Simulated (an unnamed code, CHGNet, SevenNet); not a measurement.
## 1T (CdI2-type) MgCl2: equilibrium lattice constant a by level of theory

No measured value is used here.

```csv
level (code),value (Å)
CHGNet 0.3.0 (CHGNet),3.711
SevenNet-0 (SevenNet),3.682
SevenNet-l3i5 (SevenNet),3.680
LDA (unnamed code),3.565
PBE (unnamed code),3.675
PBEsol (unnamed code),3.620
PBE-D3(BJ) (unnamed code),3.623
PBE-D4 (unnamed code),3.632
```

SevenNet-0: the cell moved over 20 % in volume from its start. LDA, PBE, PBEsol: the cell comes from a level without a dispersion term, which matters for the spacing of layers, chains or molecules. The unnamed code's density-functional and Hartree–Fock values are scalar-relativistic unless marked +SOC, with PAW data made under PBE.

Machine-learned potentials (CHGNet 0.3.0, SevenNet-0, SevenNet-l3i5) are trained on DFT data, which may include these solids.

The unnamed code is a program for electronic structure.
